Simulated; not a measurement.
Start of a relaxation of Zn(S,O) alloy cell Zn16O3S13 (zinc blende start), prepared with a machine-learned potential:

```yaml
crystal:
  lattice:
    - [-5.29914, 5.29914, 5.29757]
    - [5.29914, -5.29914, 5.29757]
    - [5.29737, 5.29737, -5.29757]
  atoms:
    - { symbol: Zn, position: [0.00081, 0.22290, 0.74979] }
    - { symbol: Zn, position: [0.99718, 0.49774, 0.50186] }
    - { symbol: Zn, position: [0.00185, 0.75289, 0.25000] }
    - { symbol: Zn, position: [0.22290, 0.00081, 0.74979] }
    - { symbol: Zn, position: [0.02998, 0.02998, 0.00263] }
    - { symbol: Zn, position: [0.27735, 0.27735, 0.49737] }
    - { symbol: Zn, position: [0.25355, 0.47193, 0.25000] }
    - { symbol: Zn, position: [0.50102, 0.72311, 0.75021] }
    - { symbol: Zn, position: [0.24589, 0.74533, 0.99814] }
    - { symbol: Zn, position: [0.49774, 0.99718, 0.50186] }
    - { symbol: Zn, position: [0.47193, 0.25355, 0.25000] }
    - { symbol: Zn, position: [0.72311, 0.50102, 0.75021] }
    - { symbol: Zn, position: [0.49861, 0.49861, 0.96995] }
    - { symbol: Zn, position: [0.77866, 0.77866, 0.53005] }
    - { symbol: Zn, position: [0.75289, 0.00185, 0.25000] }
    - { symbol: Zn, position: [0.74533, 0.24589, 0.99814] }
    - { symbol: S, position: [0.25024, 0.48831, 0.99698] }
    - { symbol: S, position: [0.25288, 0.75288, 0.75000] }
    - { symbol: S, position: [0.25008, 0.01478, 0.50607] }
    - { symbol: S, position: [0.48831, 0.25024, 0.99698] }
    - { symbol: O, position: [0.24867, 0.24867, 0.25000] }
    - { symbol: O, position: [0.49385, 0.49385, 0.73981] }
    - { symbol: S, position: [0.50326, 0.74133, 0.50302] }
    - { symbol: S, position: [0.75871, 0.99401, 0.99393] }
    - { symbol: S, position: [0.49705, 0.00527, 0.25000] }
    - { symbol: S, position: [0.75288, 0.25288, 0.75000] }
    - { symbol: S, position: [0.74133, 0.50326, 0.50302] }
    - { symbol: S, position: [0.99401, 0.75871, 0.99393] }
    - { symbol: S, position: [0.74581, 0.74581, 0.25000] }
    - { symbol: O, position: [0.00403, 0.00403, 0.76019] }
    - { symbol: S, position: [0.01478, 0.25008, 0.50607] }
    - { symbol: S, position: [0.00527, 0.49705, 0.25000] }
```

Method: PBE (plane waves to 420 eV, PAW). Scalar-relativistic, without spin–orbit coupling. Its k-point mesh 3×3×3, Fermi–Dirac width 0.01 eV.

Held fixed: nothing of the cell; free forces relaxed under 0.03 eV/Å.

What does it relax into, and how much energy is released?

The energy falls by 0.070 eV, and the end has space group Fmm2, which the start had and the run cannot lower.

```yaml
crystal:
  lattice:
    - [-5.30710, 5.30710, 5.25187]
    - [5.30710, -5.30710, 5.25187]
    - [5.29458, 5.29458, -5.25187]
  atoms:
    - { symbol: Zn, position: [0.99970, 0.22371, 0.74847] }
    - { symbol: Zn, position: [0.99278, 0.49534, 0.50208] }
    - { symbol: Zn, position: [0.00301, 0.75329, 0.25000] }
    - { symbol: Zn, position: [0.22371, 0.99970, 0.74847] }
    - { symbol: Zn, position: [0.03037, 0.03037, 0.00716] }
    - { symbol: Zn, position: [0.27321, 0.27321, 0.49284] }
    - { symbol: Zn, position: [0.25566, 0.47540, 0.25000] }
    - { symbol: Zn, position: [0.50124, 0.72524, 0.75153] }
    - { symbol: Zn, position: [0.24326, 0.74070, 0.99792] }
    - { symbol: Zn, position: [0.49534, 0.99278, 0.50208] }
    - { symbol: Zn, position: [0.47540, 0.25566, 0.25000] }
    - { symbol: Zn, position: [0.72524, 0.50124, 0.75153] }
    - { symbol: Zn, position: [0.49859, 0.49859, 0.96723] }
    - { symbol: Zn, position: [0.78136, 0.78136, 0.53277] }
    - { symbol: Zn, position: [0.75329, 0.00301, 0.25000] }
    - { symbol: Zn, position: [0.74070, 0.24326, 0.99792] }
    - { symbol: S, position: [0.25069, 0.48808, 0.99612] }
    - { symbol: S, position: [0.25085, 0.75085, 0.75000] }
    - { symbol: S, position: [0.25044, 0.01294, 0.50457] }
    - { symbol: S, position: [0.48808, 0.25069, 0.99612] }
    - { symbol: O, position: [0.25245, 0.25245, 0.25000] }
    - { symbol: O, position: [0.49662, 0.49662, 0.74096] }
    - { symbol: S, position: [0.50456, 0.74196, 0.50388] }
    - { symbol: S, position: [0.75838, 0.99588, 0.99543] }
    - { symbol: S, position: [0.49595, 0.00408, 0.25000] }
    - { symbol: S, position: [0.75085, 0.25085, 0.75000] }
    - { symbol: S, position: [0.74196, 0.50456, 0.50388] }
    - { symbol: S, position: [0.99588, 0.75838, 0.99543] }
    - { symbol: S, position: [0.74776, 0.74776, 0.25000] }
    - { symbol: O, position: [0.00566, 0.00566, 0.75904] }
    - { symbol: S, position: [0.01294, 0.25044, 0.50457] }
    - { symbol: S, position: [0.00408, 0.49595, 0.25000] }
```
